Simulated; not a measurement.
Given:

End structure of H on the 1x1 (101) surface of tetragonal ZrO2 (a metastable polymorph) (cut with top plane O), one in a 2x1 cell, started at the site 'top O':

```yaml
crystal:
  lattice:
    - [7.24210, 0.00000, 0.00000]
    - [0.00000, 6.40475, 0.00000]
    - [0.00000, 0.00000, 27.00000]
  atoms:
    - { symbol: O, position: [0.25000, 0.49467, 0.35904] }
    - { symbol: O, position: [0.75000, 0.49467, 0.35904] }
    - { symbol: O, position: [0.00000, 0.06303, 0.36570] }
    - { symbol: O, position: [0.50000, 0.06303, 0.36570] }
    - { symbol: Zr, position: [0.00000, 0.67594, 0.39502] }
    - { symbol: Zr, position: [0.50000, 0.67594, 0.39502] }
    - { symbol: Zr, position: [0.25000, 0.20095, 0.38846] }
    - { symbol: Zr, position: [0.75000, 0.20095, 0.38846] }
    - { symbol: O, position: [0.25000, 0.82368, 0.41356] }
    - { symbol: O, position: [0.75000, 0.82368, 0.41356] }
    - { symbol: O, position: [0.00000, 0.38992, 0.42596] }
    - { symbol: O, position: [0.50000, 0.38992, 0.42596] }
    - { symbol: O, position: [0.25000, 0.16448, 0.46710] }
    - { symbol: O, position: [0.75000, 0.16448, 0.46710] }
    - { symbol: O, position: [0.00000, 0.72735, 0.47622] }
    - { symbol: O, position: [0.50000, 0.72735, 0.47622] }
    - { symbol: Zr, position: [0.00000, 0.36305, 0.50207] }
    - { symbol: Zr, position: [0.50000, 0.34840, 0.50187] }
    - { symbol: Zr, position: [0.25142, 0.86843, 0.49826] }
    - { symbol: Zr, position: [0.74858, 0.86843, 0.49826] }
    - { symbol: O, position: [0.25199, 0.49724, 0.52322] }
    - { symbol: O, position: [0.74801, 0.49724, 0.52322] }
    - { symbol: O, position: [0.00000, 0.07309, 0.53191] }
    - { symbol: O, position: [0.50000, 0.04730, 0.53336] }
    - { symbol: O, position: [0.22199, 0.83888, 0.57609] }
    - { symbol: O, position: [0.77801, 0.83888, 0.57609] }
    - { symbol: O, position: [0.00000, 0.40318, 0.59040] }
    - { symbol: O, position: [0.50000, 0.36749, 0.58692] }
    - { symbol: Zr, position: [0.00000, 0.05553, 0.60883] }
    - { symbol: Zr, position: [0.50000, 0.02787, 0.61152] }
    - { symbol: Zr, position: [0.26843, 0.54647, 0.60393] }
    - { symbol: Zr, position: [0.73157, 0.54647, 0.60393] }
    - { symbol: O, position: [0.25557, 0.15791, 0.63705] }
    - { symbol: O, position: [0.74443, 0.15791, 0.63705] }
    - { symbol: O, position: [0.00000, 0.74629, 0.65159] }
    - { symbol: O, position: [0.50000, 0.71499, 0.63947] }
    - { symbol: H, position: [0.00000, 0.75274, 0.68750] }
```

Set-up: 37 atoms, 7.6 Å thick at the start under the adsorbate (thin: gaps and levels are the slab's own); mesh 3x3x1; 0.01 eV smearing; dipole correction on; 16 atoms held, the rest relaxed; symmetry of the start imposed; spin-polarised, ending with about 1.0 μB a cell; orders that need a larger cell were not tried, no spin-orbit, no U, no dispersion correction. At the end it is bonded to O. In PBE it is, or lies within 0.03 eV of, the lowest of the starts that converged.

A negative adsorption energy means that the adsorbate is more stable on the surface than in its reference.

Give the adsorption energy against ½ H2(g) at the level the program with PBE.

936 meV

Predict the change of the step from the bottom to the top vacuum level, against the clean slab from PBE.

-0.92 eV
